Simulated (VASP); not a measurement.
**SrCl2: energy against strain**

SrCl2 (fluorite, Fm-3m, 29.066 Å³/atom and stress up to 0.07 GPa in the relaxed cell, cube axes along x, y and z) under an equal strain ε along x and y, with z held. PBE in VASP (plane waves, PAW), 480 eV, 8×8×8 Γ-centred mesh, Gaussian smearing 0.05 eV; ions are relaxed, or left where forces stay under 0.02 eV/Å, within the symmetry of each cell.

Here s stands for strain and y for E less E0.

| strain (%) | E less E0 (meV/atom) |
|---|---|
| -1.50 | 4.44 |
| -1.00 | 2.14 |
| -0.50 | 0.67 |
| 0.00 | 0.00 |
| 0.50 | 0.10 |
| 1.00 | 0.95 |
| 1.50 | 2.51 |
| 3.00 | ? |

Fit y against s with a parabola, and predict the withheld value at s = 3.00.

Least squares gives y = 0.000 - 0.6243·s + 1.5448·s². Residuals (row less fit): 0.028, -0.029, -0.028, 0.000, 0.026, 0.029, -0.029; standard error 0.035 (degrees of freedom: 4). Twice the quadratic coefficient over the volume, 2 × 1.5448 meV × 10⁴ × 0.1602 / 29.066 Å³, is the elastic constants 2(C11 + C12) = 170 ± 2 GPa (± standard error of the fit, which holds the terms cut off). At the withheld row, y = 0.000 - 0.6243 × 3.0 + 1.5448 × 3.0² = 12.030 meV/atom. The calculation gives 11.22 meV/atom, 0.810 meV/atom below the prediction (7.2 % of the range of y with the withheld row counted). The row lies outside the fitted rows, so this is an extrapolation. From the scatter of the fitted rows alone, a prediction at this place has a standard error of 0.133 meV/atom, so the miss is 6.1 times that.

A polynomial of degree 3 through the 12 other runs of the series gives 11.19 there, so most of the miss is curvature that the fit leaves out. The slope at zero strain is larger than the stress left in the relaxed cell accounts for: at a fixed cutoff the plane-wave basis changes with the cell, which adds such a slope (Pulay stress). Rows are the converged runs of the series near zero and its far end, less any whose ions stayed unrelaxed beside relaxed ones; series whose fitted rows scatter by over a few per cent of the range, as at a crossing or softening among them, aren't shown in this form. Most that stay on the fit to the last digits aren't either.
